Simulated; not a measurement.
A user runs the unnamed code on AlN (P6_3mc, 4 atoms in the cell) and asks whether the run is sound. The aim is a self-consistent single point with DFT, LDA (PW92), plane waves, PAW files made with PBE.

Cell that was meant: a = 3.0770 Å, b = 3.0770 Å, c = 4.9342 Å, α = 90.00°, β = 90.00°, γ = 120.00°.

Part of the input:

Unnamed-code input:
```yaml
    - { symbol: N, position_ang: [-0.00000154, 1.77648889, 1.87849167] }
basis:
  ecutwfc: 420.0 eV
  ecutrho_ratio: 1
kpoints:
  mp_grid:
    grid: [12, 12, 7]
```

Output (repeated stretches shortened):

```
   [... lines left out ...]
PAW frozen core: N, regenerated for the run's functional, and the local potential with it
Initial density: superposition of atomic densities (chi_scale 0.1, normalization cell, long waves kept (reshape's long-wave potential 0.00 eV rms))
Initial wavefunctions: pseudopotential atomic-orbital guess
Eigensolver: davidson
Functional: x = slater, c = lda
SCF iter   1: F=—  HF=-1782.877637 eV  |F-HF|=—  |Δ(HF+E_count)|=         —  Δρ=1.40e-1  dr2=9.48e0  ethr=3.10e-3  ⟨swp⟩=4.8  Hψ=4968  notcnv=0  defer=66
all-band conjugate gradients solve this SCF's bands
preconditioner: auto → none
SCF iter   2: F=—  HF=-1780.218457 eV  |F-HF|=—  |Δ(HF+E_count)|=    2.66e0  Δρ=7.64e-2  dr2=1.41e0  ethr=3.10e-3  ⟨swp⟩=3.2  Hψ=2763  notcnv=0  defer=142
SCF iter   3: F=—  HF=-1779.785547 eV  |F-HF|=—  |Δ(HF+E_count)|=   4.33e-1  Δρ=2.22e-2  dr2=1.02e-1  ethr=3.10e-3  ⟨swp⟩=2.1  Hψ=2210  notcnv=0  defer=134
SCF iter   4: F=—  HF=-1779.746135 eV  |F-HF|=—  |Δ(HF+E_count)|=   3.94e-2  Δρ=8.50e-4  dr2=9.35e-5  ethr=6.38e-4  ⟨swp⟩=2.0  Hψ=1101  notcnv=0  defer=152
SCF iter   5: F=—  HF=-1779.746046 eV  |F-HF|=—  |Δ(HF+E_count)|=   8.91e-5  Δρ=2.15e-4  dr2=5.63e-6  ethr=5.84e-7  ⟨swp⟩=2.0  Hψ=1521  notcnv=0  defer=151
SCF iter   6: F=-1779.746042 eV  HF=-1779.746042 eV  |F-HF|=4.16e-8  |Δ(HF+E_count)|=   3.79e-6  Δρ=1.86e-5  dr2=8.65e-8  ethr=6.25e-10  ⟨swp⟩=5.2  Hψ=5946  notcnv=0
SCF 1 converged in 6 iterations: F = -1779.746042 eV  dr2 = 8.65e-8
Free energy (F): -1779.746042 eV
Internal energy: -1779.746042 eV  (E = F + TS)
E sigma→0 (E₀):  -1779.746042 eV
Fermi energy:    7.182062 eV
--- Forces (eV/Å), atoms counted from 1 ---
  atom   1  Al    -0.00000000    -0.00000000    -0.04157914
  atom   2  Al     0.00000000     0.00000000    -0.04157914
  atom   3  N     -0.00000000     0.00000000     0.04165360
  atom   4  N      0.00000000     0.00000000     0.04165360
--- Stress (GPa, compression-positive) ---
       -0.050279       0.000000      -0.000000
        0.000000      -0.050279       0.000000
       -0.000000       0.000000      -0.677548
  P = ⅓ Tr σ = -0.2594 GPa (-2.594 kbar)
  The stress holds the Pulay correction, which leaves out the density cutoff's part. Without it, at fixed plane waves, as pw.x and ABINIT print it …
```

Task: Is this run sound? If not, what is wrong?

Result: The run is not sound. The fault is a density cutoff or grid that is too coarse. The charge density holds wave vectors up to twice those of the orbitals (four times the energy cutoff), and augmentation charges need more still. To fix it, restore the density cutoff. The run converged in 6 iterations without an error; against the sound input the free energy drops by 9.0 meV/atom, the pressure goes from 2.04 to -0.26 GPa, the largest force goes from 0.016 to 0.042 eV/Å and the gap on the mesh hardly changes (4.513 to 4.523 eV). The full log also holds (shortened here): “WARN basis.ecutrho_ratio = 1 (ecutrho = 420 eV) is below the records' recommended cutoff”. At a fixed set of plane waves, without the program's Pulay estimate, the pressure is -0.70 GPa against 1.67 GPa.

The sound input it was made from differs as follows (other fixes are possible):
```diff
-  ecutrho_ratio: 1
```

With that input, the run converged in 6 iterations: free energy E − TS (on the zero of these files) -1779.7102 eV; top of the valence band (on the code's own zero) 7.18 eV; gap on the k-point mesh 4.51 eV; pressure 2.04 GPa; largest force (vector length) 0.016 eV/Å (DFT, LDA (PW92), plane waves, PAW files made with PBE).

On the sound input: the starting cell comes from a database of computed structures (which also holds hypothetical and non-ambient phases and stackings), without a prior relaxation at this level. Its lattice was rescaled by a random factor within 2.5 % of one. The unnamed code's pressure includes its estimate of the finite-basis (Pulay) stress.
